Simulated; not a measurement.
# A computed series for TiS2: response to strain

Take TiS2 in the CdI2 type structure (space group P-3m1, No. 164; layered, stacked along the Cartesian z axis) as the base.

```
TiS2
1.0
    3.40998     0.00000     0.00000
   -1.70499     2.95313     0.00000
    0.00000     0.00000     5.74070
Ti S
1 2
Direct
  0.00000   0.00000   0.00000
  0.33333   0.66667   0.24491
  0.66667   0.33333   0.75509
```

Cartesian axes are those of the cell as printed.

Strains are applied to the cell and any free atomic positions relax; under biaxial strain the out-of-plane vector relaxes too.

The values are results of r2SCAN+rVV10 (PAW; 500 eV plane waves; without spin-orbit coupling), not measurements.

Computed cases, in order: biaxial strain −4.76 %, plane normal [001], relaxed out of plane; biaxial strain −4.68 %, plane normal [001], relaxed out of plane; the unstrained base; biaxial strain +0.23 %, plane normal [001], relaxed out of plane; biaxial strain +1.72 %, plane normal [001], relaxed out of plane.

Problem. Between which two neighbouring cases does the band gap open or close?

Solution. Between biaxial strain −4.68 %, plane normal [001], relaxed out of plane (zero) and the unstrained base (0.13 eV). The whole series: biaxial strain −4.76 %, plane normal [001], relaxed out of plane: zero; biaxial strain −4.68 %, plane normal [001], relaxed out of plane: zero; the unstrained base: 0.13 eV; biaxial strain +0.23 %, plane normal [001], relaxed out of plane: 0.16 eV; biaxial strain +1.72 %, plane normal [001], relaxed out of plane: 0.25 eV.

Whether these cells are dynamically stable was not tested. All final runs are without spin polarisation. A zero or small gap of TiS2 can be the functional's error rather than a property of the material.
